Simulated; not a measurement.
Consider InSb in the zinc blende structure (space group F-43m, No. 216; a = 6.4497 Å). Axes: x, y, z lie along the cube axes.

Level of theory: LDA (PAW; 420 eV plane waves; spin-orbit coupling left out).

Before the change:

```
Quantity   Result
--------  -------
Pressure  0.0 GPa
```

Now apply this change: a pure shear with ε_xy = ε_yx = 0.0171, atoms relaxed at fixed cell.

Task: What happens to the valley order and pressure?

Result: The valley order (the lowest conduction-band minima on the path, energy above the VBM, named in the base's zone) amounts to Γ 0.01 eV; L along [1-1-1] 0.17 eV; L along [111] 0.45 eV; X along [001] 0.89 eV; the pressure (mean of the normal stresses, compression positive) is still 0.0 GPa.

LDA wrongly closes the gap of InSb: in the unstrained crystal the s-like conduction level at Γ falls below the threefold p-like valence top, which leaves a zero-gap semimetal. The Γ entry here is therefore a p-like level split off by the shear, not the s-like valley of real InSb, and the heights of the other valleys above the VBM are not those of the real semiconductor either. Spin-orbit coupling, missing from the scalar runs, also matters with Sb. The cells carry an imposed strain or load. Stability against distortions was not tested. The final runs are not spin-polarised.
